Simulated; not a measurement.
Cell and atoms of liquid or glassy (it is in mid-quench) In$_{9}$Ga$_{9}$Zn$_{9}$O$_{38}$Ti: The frame is taken from the quench, at a set temperature of 1667 K (mean kinetic temperature of the ramp that ends there 1859 K), run with the CHGNet potential and a short-range wall. O atoms were pushed apart under 1.9 Å during the dynamics, to hinder bonds among them. The volume is set by the preparation, not predicted. It is a model cell: composition and starting density were chosen by hand, and all elements were melted together. Levels lie close to the Fermi energy in this frame, and no moments were tried. The stretch lasted under a few ps.

```yaml
crystal:
  lattice:
    - [9.41138, 0.00000, 0.00000]
    - [0.00000, 9.41138, 0.00000]
    - [0.00000, 0.00000, 9.41138]
  atoms:
    - { symbol: In, position: [0.65635, 0.77004, 0.73080] }
    - { symbol: In, position: [0.33829, 0.55921, 0.07970] }
    - { symbol: In, position: [0.72053, 0.40957, 0.48604] }
    - { symbol: In, position: [0.34045, 0.88616, 0.83581] }
    - { symbol: In, position: [0.77255, 0.73736, 0.35626] }
    - { symbol: In, position: [0.47502, 0.31324, 0.79162] }
    - { symbol: In, position: [0.39001, 0.85715, 0.20156] }
    - { symbol: In, position: [0.04286, 0.89133, 0.23627] }
    - { symbol: In, position: [0.25794, 0.28003, 0.24200] }
    - { symbol: Ga, position: [0.00040, 0.61123, 0.67008] }
    - { symbol: Ga, position: [0.69362, 0.50894, 0.10996] }
    - { symbol: Ga, position: [0.02808, 0.48695, 0.36958] }
    - { symbol: Ga, position: [0.94060, 0.06345, 0.82709] }
    - { symbol: Ga, position: [0.32579, 0.81872, 0.52173] }
    - { symbol: Ga, position: [0.22354, 0.08845, 0.97594] }
    - { symbol: Ga, position: [0.78755, 0.42486, 0.85489] }
    - { symbol: Ga, position: [0.09330, 0.38430, 0.94091] }
    - { symbol: Ga, position: [0.45234, 0.14666, 0.50804] }
    - { symbol: Zn, position: [0.69278, 0.05477, 0.38834] }
    - { symbol: Zn, position: [0.40822, 0.51764, 0.41629] }
    - { symbol: Zn, position: [0.05677, 0.11605, 0.46888] }
    - { symbol: Zn, position: [0.92767, 0.69097, 0.97807] }
    - { symbol: Zn, position: [0.52541, 0.25294, 0.09317] }
    - { symbol: Zn, position: [0.29883, 0.53440, 0.69359] }
    - { symbol: Zn, position: [0.21173, 0.28890, 0.63320] }
    - { symbol: Zn, position: [0.89668, 0.19135, 0.17215] }
    - { symbol: Zn, position: [0.00271, 0.86144, 0.59188] }
    - { symbol: O, position: [0.69943, 0.26738, 0.78629] }
    - { symbol: O, position: [0.12445, 0.22761, 0.07728] }
    - { symbol: O, position: [0.63709, 0.73179, 0.15268] }
    - { symbol: O, position: [0.83622, 0.06437, 0.98827] }
    - { symbol: O, position: [0.16096, 0.95969, 0.45048] }
    - { symbol: O, position: [0.18396, 0.72727, 0.63432] }
    - { symbol: O, position: [0.84329, 0.50428, 0.65129] }
    - { symbol: O, position: [0.88883, 0.75402, 0.73065] }
    - { symbol: O, position: [0.08022, 0.95401, 0.91632] }
    - { symbol: O, position: [0.61676, 0.57328, 0.41300] }
    - { symbol: O, position: [0.44615, 0.40611, 0.23476] }
    - { symbol: O, position: [0.28731, 0.24412, 0.44174] }
    - { symbol: O, position: [0.17707, 0.51014, 0.23436] }
    - { symbol: O, position: [0.57171, 0.00677, 0.15596] }
    - { symbol: O, position: [0.98278, 0.67129, 0.34402] }
    - { symbol: O, position: [0.88393, 0.81330, 0.10142] }
    - { symbol: O, position: [0.06335, 0.24991, 0.81373] }
    - { symbol: O, position: [0.74580, 0.87977, 0.49673] }
    - { symbol: O, position: [0.85165, 0.02064, 0.26598] }
    - { symbol: O, position: [0.00932, 0.27686, 0.34616] }
    - { symbol: O, position: [0.60795, 0.92850, 0.85807] }
    - { symbol: O, position: [0.36750, 0.12133, 0.68916] }
    - { symbol: O, position: [0.21266, 0.98848, 0.17843] }
    - { symbol: O, position: [0.36072, 0.77769, 0.01529] }
    - { symbol: O, position: [0.47963, 0.43442, 0.98028] }
    - { symbol: O, position: [0.63170, 0.23097, 0.47336] }
    - { symbol: O, position: [0.44540, 0.75413, 0.63934] }
    - { symbol: O, position: [0.70275, 0.62133, 0.89803] }
    - { symbol: O, position: [0.84041, 0.49003, 0.28120] }
    - { symbol: O, position: [0.10981, 0.48146, 0.56698] }
    - { symbol: O, position: [0.47968, 0.96929, 0.42971] }
    - { symbol: O, position: [0.91578, 0.06116, 0.63643] }
    - { symbol: O, position: [0.92942, 0.48205, 0.97116] }
    - { symbol: O, position: [0.44976, 0.41822, 0.59474] }
    - { symbol: O, position: [0.34264, 0.69266, 0.35466] }
    - { symbol: O, position: [0.20183, 0.51941, 0.86364] }
    - { symbol: O, position: [0.40537, 0.05767, 0.99294] }
    - { symbol: O, position: [0.73324, 0.32268, 0.10104] }
    - { symbol: Ti, position: [0.68809, 0.92758, 0.03586] }
```

Level of theory: PBE, scalar-relativistic without spin-orbit coupling (plane waves to 420 eV, PAW). Sampling: the zone centre alone; Fermi-Dirac width 0.1 eV; no spin polarisation. One k-point is coarse where levels lie close to the Fermi energy, as here: forces can move by some tenths of an eV/Å on a denser mesh.

### Question
What static pressure (without the ions' kinetic part) does the frame have on this sampling and cutoff?

### Answer
6.81 GPa

### Question
Give the DFT forces beside those of the CHGNet potential, and the mean absolute difference of the components.

### Answer

```tsv
atom	Fx	Fy	Fz	Fx CHGNet	Fy CHGNet	Fz CHGNet
In1	1.10	-1.31	-2.59	0.98	-0.98	-2.12
In2	-0.96	1.03	0.48	-1.24	0.85	0.59
In3	2.22	1.53	0.85	2.30	2.01	0.53
In4	0.90	-0.04	-2.35	1.02	0.41	-1.78
In5	-1.80	-2.67	-2.99	-1.46	-2.80	-2.88
In6	1.82	-1.43	0.02	1.91	-1.15	-0.32
In7	2.25	2.09	3.55	2.25	1.85	3.39
In8	-2.04	-1.22	0.92	-1.75	-1.37	0.83
In9	-1.68	0.72	-0.60	-1.52	0.82	-0.48
Ga10	1.57	-1.20	-0.54	1.44	-0.81	-0.54
Ga11	-0.37	3.17	1.22	-0.17	3.05	1.19
Ga12	0.97	-1.72	-0.70	0.70	-1.62	-0.69
Ga13	0.35	1.34	-0.66	0.09	1.27	-0.39
Ga14	-2.27	1.92	-4.74	-2.13	1.80	-4.93
Ga15	-3.84	-0.20	1.40	-2.91	-0.53	1.09
Ga16	-1.39	0.40	-2.60	-1.43	0.37	-2.32
Ga17	-0.26	-0.86	1.36	-0.31	-0.64	1.01
Ga18	-0.60	-0.08	-0.17	-0.47	-0.23	-0.36
Zn19	0.32	-1.03	0.30	0.19	-1.08	0.18
Zn20	1.18	-0.27	-0.37	1.32	-0.36	-0.53
Zn21	-1.83	2.30	0.25	-1.81	2.58	0.30
Zn22	0.05	-2.41	-2.86	0.14	-2.54	-2.68
Zn23	1.03	-0.73	0.40	1.00	-0.84	0.35
Zn24	0.49	1.73	-1.43	0.71	1.45	-1.45
Zn25	-1.39	-0.51	0.20	-1.41	-0.47	0.43
Zn26	-0.16	1.11	-0.46	-0.31	0.87	-0.53
Zn27	-0.13	1.93	-0.54	-0.08	1.56	-0.36
O28	-0.92	0.90	0.24	-0.93	0.96	0.43
O29	-0.14	1.46	-0.49	-0.44	1.47	-0.66
O30	-0.15	-0.97	0.51	-0.22	-0.92	0.48
O31	-1.26	0.25	0.29	-1.21	0.27	0.24
O32	0.26	-3.08	0.73	0.42	-3.45	1.02
O33	-1.16	0.62	1.30	-1.52	0.98	1.19
O34	-1.80	-1.90	0.25	-1.50	-1.99	0.55
O35	0.52	1.52	1.24	0.89	1.38	0.94
O36	2.42	-0.05	-0.82	2.54	-0.04	-1.07
O37	-0.71	1.72	-0.04	-0.66	1.79	-0.14
O38	0.16	-0.75	0.12	0.12	-0.83	-0.17
O39	0.52	-0.82	2.09	0.55	-1.20	2.29
O40	0.41	-1.47	-1.30	0.38	-1.63	-1.45
O41	0.38	1.01	1.22	0.40	0.95	1.26
O42	0.69	3.86	1.11	0.88	3.94	1.02
O43	-0.64	1.75	1.70	-0.83	2.06	1.83
O44	0.46	-1.64	-2.16	0.64	-1.49	-2.09
O45	-0.18	0.96	2.82	-0.12	0.83	2.88
O46	0.67	-0.20	0.90	0.77	0.04	0.84
O47	0.15	-0.04	0.26	0.36	-0.29	0.17
O48	-0.54	0.27	0.78	-0.72	0.08	0.21
O49	-0.06	0.90	0.86	-0.04	0.85	0.72
O50	1.74	1.28	-0.73	1.31	1.33	-0.74
O51	-0.67	-3.43	-1.38	-0.56	-3.28	-1.64
O52	0.91	-1.14	-1.83	0.87	-1.13	-1.59
O53	-1.62	-3.59	-0.55	-1.84	-3.86	-0.37
O54	3.21	-1.17	4.83	2.92	-1.09	4.65
O55	0.34	-1.95	0.59	0.27	-2.01	0.66
O56	-1.31	-0.57	-0.08	-1.42	-0.21	-0.05
O57	0.74	-1.41	-0.67	0.65	-1.39	-0.78
O58	-1.15	-0.22	-0.24	-1.42	0.07	0.02
O59	1.17	-0.57	-0.65	1.10	-0.61	-0.52
O60	0.79	0.91	0.54	0.78	0.86	0.45
O61	-0.98	0.60	1.28	-1.13	0.61	1.79
O62	-0.49	2.33	-0.01	-0.54	2.74	0.19
O63	0.65	1.06	1.21	0.90	0.87	1.53
O64	0.29	2.09	-1.36	-0.20	1.96	-1.43
O65	-0.86	-1.39	-0.50	-1.18	-1.26	-0.74
Ti66	2.62	-0.70	0.58	2.67	-0.84	0.58
```
(forces in eV/Å)
Mean absolute difference 0.168 eV/Å against an r.m.s. DFT component of 1.46 eV/Å.
